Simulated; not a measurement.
zinc blende BeTe, (110) cell, strained to MgSe (held in plane at the lattice of MgSe): strain +5.85 and +5.85 % in plane, -2.02 % along the normal after relaxing.

```yaml
crystal:
  lattice:
    - [4.23930, 0.00000, 0.00000]
    - [0.00000, 5.99490, 0.00000]
    - [0.00000, 0.00000, 3.92403]
  atoms:
    - { symbol: Be, position: [0.00000, 0.00237, 0.00000] }
    - { symbol: Te, position: [0.50000, 0.24763, 0.00000] }
    - { symbol: Be, position: [0.50000, 0.50237, 0.50000] }
    - { symbol: Te, position: [0.00000, 0.74763, 0.50000] }
```

Methods: PBE (plane waves to 420 eV, PAW); r2SCAN (plane waves to 500 eV, PAW); PBE with spin-orbit coupling (plane waves to 420 eV, PAW); HSE06 (plane waves to 420 eV, PAW). Geometries and values that name no level are of the first. Values not marked SOC have no spin–orbit coupling. Its k-point mesh 7×5×8, Fermi–Dirac width 0.01 eV. HSE06 ran on meshes of its own (5×4×5); its edges and gaps are taken over the mesh and over extra points off it, mostly where PBE has its edges.

All levels ran on one geometry.

| level | mesh | gap (eV) | valence edge over the mean potential (eV) | conduction edge (eV) |
|---|---|---|---|---|
| PBE | 7×5×8 | 1.83 | 0.63 | 2.46 |
| r2SCAN | 7×5×8 | 2.15 | 0.48 | 2.62 |
| HSE06 | 5×4×5 | 2.50 | 0.18 | 2.69 |
| PBE+SOC | 7×5×8 | 1.66 | 0.81 | 2.47 |
